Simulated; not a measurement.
Functionals compared on the (111) surface of CoSi in its 1x1 cell (cut with top plane 3 Si, bottom plane Co + Si), outermost plane spacing 0.77 Å in the ideal cut, in the program (plane waves, PAW). The structure was relaxed with PBE; the other rows are single points on it, each with its references at the same level. Cutoff 420 eV (500 eV for r2SCAN). The surface energy is the mean of two unlike faces.

Model: 40-atom slab, Co20Si20, 12.1 Å thick at the start, 7x7x1 mesh, Fermi-Dirac 0.1 eV, dipole correction, all atoms relaxed; held to the start's symmetry, so lower structures may exist; no spin (magnetic order not tried), no spin-orbit, no U. These notes are the PBE run's.

| functional | surface energy (J/m²) | work function of the top face (eV) | rough cost of the single point |
|---|---|---|---|
| PBE | 2.45 | 4.74 | – |
| LDA | 2.97 | 4.95 | roughly 8 core-minutes |
| PBEsol | 2.84 | 4.81 | around 8 core-minutes (rough) |
| RPBE | 2.24 | 4.66 | about 8 core-minutes (a rough figure) |
| r2SCAN | 2.70 | 4.84 | around 15 core-minutes (rough) |

The program is a first-principles code.
